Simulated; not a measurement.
Base system: V$_{2}$N (space group P-31m, No. 162; a = 4.8501 Å, c = 4.4903 Å; a cell from a computed database, its experimental status unchecked).

Level of theory: PBEsol, no SOC.

For the base:

| Quantity | Value |
|---|---|
| c/a ratio | 0.926 |
| Lattice parameter a | 485.0 pm |

Modification: every N is replaced by P, then cell and atoms are relaxed.

Question: What happens to the c/a ratio and lattice parameter a?

Answer: The c/a ratio shrinks by 0.064 (0.926 → 0.862); the lattice parameter a rises by 77.1 pm, from 485.0 pm to 562.1 pm.

Stability against distortions was not tested. As relaxed here, V2P is a hypothetical phase, not in the database extracts checked. Starting moments died away, wholly or in part, for N → P and the base; another magnetic solution may exist. The final runs are not spin-polarised. An odd electron count without spin: V2P and V2N.
